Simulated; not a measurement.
## Rock-salt LaN

Method: PBE (PAW).

Settings: plane-wave cutoff 500 eV, 14×14×14 k mesh, Fermi–Dirac smearing 0.05 eV, scalar-relativistic PAW data made under PBE.

Cell (relaxed at this level):

```cif
data_La4N4
_chemical_formula_sum 'La4 N4'
_space_group_name_H-M_alt 'Fm-3m'
_space_group_IT_number 225
_space_group_name_Hall '-F 4 2 3'
_cell_length_a 5.31076
_cell_length_b 5.31076
_cell_length_c 5.31076
_cell_angle_alpha 90.000
_cell_angle_beta 90.000
_cell_angle_gamma 90.000
loop_
_atom_site_label
_atom_site_type_symbol
_atom_site_symmetry_multiplicity
_atom_site_Wyckoff_symbol
_atom_site_fract_x
_atom_site_fract_y
_atom_site_fract_z
_atom_site_occupancy
La1 La 4 a 0.00000 0.00000 0.00000 1
N1 N 4 b 0.50000 0.50000 0.50000 1
```
(The calculation used a cell of 2 atoms; values per cell refer to that cell.)

For rock-salt LaN, the band gap is none.

Spin–orbit coupling is not included.

Computed values are for the static lattice.
